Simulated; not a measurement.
System: β-phase GaSe (model structure). Method: PBE (PAW).

Rigid layers of the crystal as relaxed at this level are moved apart or together:

| run | k mesh | layer repeat (Å) | energy against free layers (meV/Å²) | gap on the mesh (eV) |
|---|---|---|---|---|
| 1 | 12×12×4 | 7.675 | 9.22 | 0.382 |
| 2 | 12×12×4 | 7.825 | 5.69 | 0.493 |
| 3 | 12×12×2 | 7.975 | 3.37 | 0.614 |
| 4 | 12×12×2 | 8.175 | 1.44 | 0.777 |
| 5 | 12×12×2 | 8.475 | 0.05 | 1.001 |
| 6 | 12×12×2 | 8.975 | -0.55 | 1.285 |
| 7 | 12×12×2 | 9.975 | -0.35 | 1.589 |
| 8 | 12×12×2 | 11.975 | -0.03 | 1.768 |

The lowest energy of these points lies at a layer repeat of 8.97 Å.

Spin–orbit coupling is not included.

A model structure was made by putting elements into a prototype or built by hand; it is no filed structure, need not be a known phase, and can be a saddle point held by its symmetry.
